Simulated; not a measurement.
Terminations of the (111) surface of silicon, measured from the surface 'H on every dangling bond'. Atoms come from or go to: B: alpha boron, Br: ½ Br2(g), C: graphite, Cl: ½ Cl2(g), Ge: germanium, H: ½ H2(g), P: black phosphorus, Si: silicon. ΔE is the energy of forming the row's surface from that one (negative: more stable at these reservoirs); the vacuum level's shift is aligned on the shared bottom. No zero-point or thermal terms. These are constructed structures in small cells; real faces may alloy, dewet or reconstruct in larger ones, and not all known structures of the face are among them. Slabs of eight atomic layers (four bilayers) of silicon, the middle two held fixed, Fermi-Dirac smearing of 0.025 eV. Bottom of the slabs: built like the top, H on every dangling bond, free. Relaxed from the named starts with such symmetry as they have, on meshes of like density; energies extrapolated to zero smearing; spin only where a row says so; no spin-orbit coupling, no U. Brackets mark spin-polarised runs, whose order is one that fits the cell. Where a second, spin-polarised start was run, the lower counts. A dash marks a value that is undefined for that row (no clear gap, or no work function of a gapped slab) or was not read reliably on its mesh.

Computed with PBE (plane waves to 420 eV, PAW).

```
surface                                                                                                   atoms added per 1x1  ΔE per 1x1 (eV)  shift of the vacuum level (eV)  work function (eV)
--------------------------------------------------------------------------------------------  -------------------------------  ---------------  ------------------------------  ------------------
C on one of 4 surface atoms, no caps (3 C–Si bonds formed)                                            +0.25 C, -1 H, -0.25 Si             1.47                            0.03                4.38
H on every dangling bond                                                                                                 none             0.00                            0.00                   –
CH3 on every dangling bond                                                                                         +1 C, +2 H            -0.82                           -0.88                   –
Br on every dangling bond                                                                                         +1 Br, -1 H                ?                            0.73                   –
P on one of 4 surface atoms (three bonds, no cap there), H on every dangling bond elsewhere        -0.25 H, +0.25 P, -0.25 Si                ?                            0.18                   –
Ge on one of 4 surface atoms, Cl on every dangling bond                                       +1 Cl, +0.25 Ge, -1 H, -0.25 Si            -1.41                            1.27                   –
H on a one-bond Si at depth 0.0 Å, Cl on the other 3 dangling bonds                                         +0.75 Cl, -0.75 H            -1.15                            0.95                   –
C on one of 4 atoms under the surface, no caps (like top atoms buckled by 1.2 Å)                      +0.25 C, -1 H, -0.25 Si             1.50                           -0.04                4.43
one H, on a one-bond Si at depth 0.0 Å [spin, 1.0 μB a cell]                                                          -0.75 H                ?                            0.14                   –
P on one of 4 surface atoms, no caps [spin, 1.0 μB a cell]                                            -1 H, +0.25 P, -0.25 Si                ?                            0.32                   –
Ge on one of 4 atoms under the surface, no caps (like top atoms buckled by 0.6 Å)                    +0.25 Ge, -1 H, -0.25 Si             1.20                            0.33                4.76
B on one of 4 atoms under the surface, Cl on every dangling bond [spin start, no net moment]   +0.25 B, +1 Cl, -1 H, -0.25 Si                ?                            1.33                6.23
```

Q: What belongs in the gaps?

A: 
- Br on every dangling bond, ΔE per 1x1 (eV): -1.08
- P on one of 4 surface atoms (three bonds, no cap there), H on every dangling bond elsewhere, ΔE per 1x1 (eV): -0.03
- one H, on a one-bond Si at depth 0.0 Å [spin, 1.0 μB a cell], ΔE per 1x1 (eV): 0.84
- P on one of 4 surface atoms, no caps [spin, 1.0 μB a cell], ΔE per 1x1 (eV): 0.80
- B on one of 4 atoms under the surface, Cl on every dangling bond [spin start, no net moment], ΔE per 1x1 (eV): -1.27
